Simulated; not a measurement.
A computed series for SiO2: response to strain

The reference is SiO₂ in the rutile structure (space group P4_2/mnm, No. 136; a = 4.195 Å, c = 2.678 Å).

Strains are applied to the cell and any free atomic positions relax.

Level of theory: PBEsol (PAW, no SOC).

```json
[
 {"isotropic strain (%)": "-3", "band gap (eV)": "6.85"},
 {"isotropic strain (%)": "-2.4", "band gap (eV)": "?"},
 {"isotropic strain (%)": "-1.8", "band gap (eV)": "6.27"},
 {"isotropic strain (%)": "-1.2", "band gap (eV)": "5.96"},
 {"isotropic strain (%)": "-0.6", "band gap (eV)": "5.65"},
 {"isotropic strain (%)": "0", "band gap (eV)": "5.35"}
]
```

Q: Fit E_g = E₀ + Dε (ε in %) to the rows shown and predict the withheld row.

A: Least squares on the printed values gives E₀ = 5.35 eV, D = -502 meV per % of strain (largest residual 0.01 eV); this predicts 6.56 eV, and the run gives 6.59 eV, 0.03 higher.

No phonon test of stability was made.
